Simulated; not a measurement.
## Si, point defects

Consider an 8-atom supercell of Si in the diamond structure (space group Fd-3m, No. 227; a = 5.434 Å) at its relaxed geometry.

One neutral defect a cell, atoms relaxed at fixed cell.

Level of theory: PBEsol (PAW, no SOC).

```json
[
 {"case": "perfect supercell", "largest displacement of a host atom from its site in the perfect cell": "–", "pressure": "0.0 GPa"},
 {"case": "H interstitial (started 2.35 Å from the nearest host atom)", "largest displacement of a host atom from its site in the perfect cell": "0.05 Å", "pressure": "0.7 GPa"},
 {"case": "Mo on a Si site", "largest displacement of a host atom from its site in the perfect cell": "0.05 Å", "pressure": "2.3 GPa"},
 {"case": "Si interstitial (started 2.35 Å from the nearest host atom)", "largest displacement of a host atom from its site in the perfect cell": "(withheld)", "pressure": "(withheld)"},
 {"case": "H interstitial (started 2.22 Å from the nearest host atom)", "largest displacement of a host atom from its site in the perfect cell": "0.11 Å", "pressure": "0.7 GPa"},
 {"case": "Si vacancy, symmetric start", "largest displacement of a host atom from its site in the perfect cell": "0.05 Å", "pressure": "-4.6 GPa"}
]
```

**Question.** Complete the table.

**Answer.** 
- Si interstitial (started 2.35 Å from the nearest host atom), largest displacement of a host atom from its site in the perfect cell: 0.06 Å
- Si interstitial (started 2.35 Å from the nearest host atom), pressure: 6.0 GPa

Silicon itself is non-magnetic; other spin states of the defects were not ruled out. The cell is small, so the values are those of an ordered compound at a high defect concentration; dilute-limit values will differ. The mesh was chosen for an insulator and is coarse for gapless cases, such as both H interstitials (an odd number of electrons and no moment). Defects with a symmetric start kept the site's symmetry and may sit on a saddle; the others started slightly shaken. Seeded moments were not kept for H interstitial (started 2.35 Å from the nearest host atom), H interstitial (started 2.22 Å from the nearest host atom) and Si vacancy.
